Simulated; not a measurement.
A geometry from early in the relaxation of Sc on the 1x1 (100) surface of rock-salt TaC (cut with top plane C + Ta), one in a 2x2 cell, started at the site 'hollow C-C-Ta-Ta'.

Host crystal: rock-salt TaC, a metal or without a clear band gap (PBE).

```
CELL_PARAMETERS angstrom
      6.32946     0.00000     0.00000
      0.00000     6.32946     0.00000
      0.00000     0.00000    26.00000
ATOMIC_POSITIONS crystal
  C  0.00000 0.00000 0.36889
  C  0.00000 0.50000 0.36889
  C  0.50000 0.00000 0.36889
  C  0.50000 0.50000 0.36889
  Ta 0.25000 0.25000 0.37621
  Ta 0.25000 0.75000 0.37621
  Ta 0.75000 0.25000 0.37621
  Ta 0.75000 0.75000 0.37621
  C  0.25000 0.25000 0.45513
  C  0.25000 0.75000 0.45513
  C  0.75000 0.25000 0.45513
  C  0.75000 0.75000 0.45513
  Ta 0.00000 0.00000 0.45968
  Ta 0.00000 0.50000 0.45968
  Ta 0.50000 0.00000 0.45968
  Ta 0.50000 0.50000 0.45968
  C  0.00000 0.00030 0.54511
  C  0.00000 0.49970 0.54511
  C  0.50000 0.99957 0.54537
  C  0.50000 0.50043 0.54537
  Ta 0.25161 0.25000 0.54093
  Ta 0.25068 0.75000 0.54019
  Ta 0.74839 0.25000 0.54093
  Ta 0.74932 0.75000 0.54019
  C  0.24919 0.25000 0.63149
  C  0.24811 0.75000 0.63068
  C  0.75081 0.25000 0.63149
  C  0.75188 0.75000 0.63068
  Ta 0.00000 0.00019 0.62443
  Ta 0.00000 0.49981 0.62443
  Ta 0.50000 0.99779 0.62559
  Ta 0.50000 0.50221 0.62559
  Sc 0.50000 0.25000 0.73592
```

Set-up: 33 atoms, 6.8 Å thick at the start under the adsorbate (thin: gaps and levels are the slab's own); mesh 5x5x1; 0.1 eV smearing; dipole correction on; one frame; start symmetry kept, larger cells not searched; no spin, no spin-orbit, no U, no dispersion correction.

Which of the free atoms feel forces over three tenths of the largest in PBE, and what are they? Held atoms (counted from 1): 1, 2, 3, 4, 5, 6, 7, 8, 9, 10, 11, 12, 13, 14, 15, 16.



| atom | Fx (eV/Å) | Fy | Fz |
|---|---|---|---|
| Sc33 | 0.00 | 0.00 | -1.82 |
